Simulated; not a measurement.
Cost and result by functional for the surface energy of a thin slab cut along (30-31) from hcp Cd, which rebuilt on relaxing, in its 1x1 cell, outermost plane spacing 0.43 Å in the ideal cut, in the program (plane waves, PAW). Single points on the PBE structure, on one kind of machine; costs are rough ratios of the slab run's core time (references not counted) to the cheapest single point. r2SCAN's cost holds its higher cutoff (500 against 420 eV). Differences are taken against r2SCAN for comparison alone: no measured value is at hand, so the table doesn't rank accuracy.

Slab: 26 atoms, 10.8 Å thick at the start; k 12x3x1, smearing 0.1 eV, dipole-corrected; all atoms relaxed; held to the part of the start's symmetry that mesh and held atoms allow; no spin, no spin-orbit, no U. These notes are the PBE run's. In it atoms moved by up to 1.7 Å and the surface energy fell from 0.48 to 0.24 J/m²: the slab rebuilt rather than keeping the cut's stacking. All values below belong to this rebuilt thin slab, not to a (30-31) face on bulk-like Cd.

```
functional                     relative cost  surface energy (J/m²)  less r2SCAN (J/m²)
-----------------------------  -------------  ---------------------  ------------------
RPBE                                       1                   0.14               -0.19
PBEsol                                     1                   0.37                0.04
LDA                                        1                   0.42                0.09
r2SCAN                                     2                   0.33                0.00
PBE (the relaxed run's value)              –                   0.24               -0.09
```

The values span 0.28 J/m², while the single points' costs differ by a factor of roughly 2. Differences are of unrounded values.

The program is an electronic-structure code.
